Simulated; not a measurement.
Take GaP in the zinc blende structure (space group F-43m, No. 216; a = 5.4514 Å) as the base.

The other end (x = 1) is InP in the zinc blende structure (space group F-43m, No. 216): 25.76 Å³/atom, gap 1.03 eV.

The values are results of Kohn–Sham DFT with the r2SCAN functional, run with PAW and 500 eV plane waves, scalar-relativistic without spin-orbit coupling, not measurements.

The change: a fraction x = 0.333 of the Ga sites is given to In, ordered in a cell of 6 atoms (starting symmetry I-4m2) and fully relaxed.

Tabulated Pauling electronegativity and covalent radius: Ga 1.81, 1.22 Å; In 1.78, 1.42 Å.

Starting cell:

```
CELL_PARAMETERS angstrom
      0.00000    -2.80574    -2.80574
      0.00000    -2.80574     2.80574
     -8.41722     2.80574     0.00000
ATOMIC_POSITIONS crystal
  P  0.25000 0.75000 0.50000
  P  0.58333 0.08333 0.16667
  P  0.91667 0.41667 0.83333
  In 0.00000 0.00000 0.00000
  Ga 0.33333 0.33333 0.66667
  Ga 0.66667 0.66667 0.33333
```

Q: What does the calculation give for the deviation of the volume from the linear after the change?

A: The deviation of the volume from the linear (Vegard-type) interpolation is -0.4 %.

Q: What happens to the gap character?

A: The gap character (in this cell's own zone, which can be folded) amounts to direct at Γ.

Q: What happens to the mean first-shell distances?

A: The mean first-shell distances amounts to Ga–P 2.380 Å (end compound 2.361 Å), In–P 2.524 Å (end compound 2.558 Å).

Each cell is one ordered arrangement of few atoms, which overstates ordering effects compared with a random alloy. Whether these cells are dynamically stable was not tested. k-point labels follow each cell's own Brillouin zone.
